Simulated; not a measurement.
CdSe (P6_3mc), PBE with spin-orbit coupling, rigid bands. Condition of this run: functional PBE, cell relaxed with it. Band gap 0.43 eV, N_c = 3.78e17 cm⁻³ and N_v = 2.56e19 cm⁻³ at 300 K, conductivity masses along z (a = (4.38, 0.00, 0.00) Å; b = (-2.19, 3.80, 0.00) Å; c = (0.00, 0.00, 7.16) Å) of 0.0642 mₑ (electrons) and 1.21 mₑ (holes). Take k_BT = 0.02585 eV.

Q: What thermal injection velocity √(2k_BT/πm) limits a ballistic channel along the direction named?

A: 2.12e7 cm/s for electrons and 4.89e6 cm/s for holes, a ratio of √(m_h/m_e) = 4.34, for dilute carriers.

Q: What built-in voltage has an abrupt junction with N_A = 1e17 and N_D = 1e17 cm⁻³, all dopants ionised?

A: V_bi = E_g/e − (k_BT/e) ln(N_c N_v/(N_A N_D)) = 0.43 − 0.02585 × 6.87 = 0.25 V, for the computed gap.

Q: A film of it is 8 nm thick, with its normal along the direction named. Estimate the confinement energies in an infinite well.

A: ħ²π²/(2m t²) = 0.376 eV·nm²/(m/mₑ × t²) gives 91.5 meV for electrons and 4.86 meV for holes, so the gap would widen to about 0.53 eV. Finite barriers and nonparabolic bands lower this, and with several valleys or bands the heaviest mass along the normal sets the lowest level, not this average.

Rigid bands with the computed gap; masses take one relaxation time for all states. PBE puts the gap of CdSe far too low, and with it the electron mass, so a real junction has a much higher built-in voltage and a real film a much wider gap.
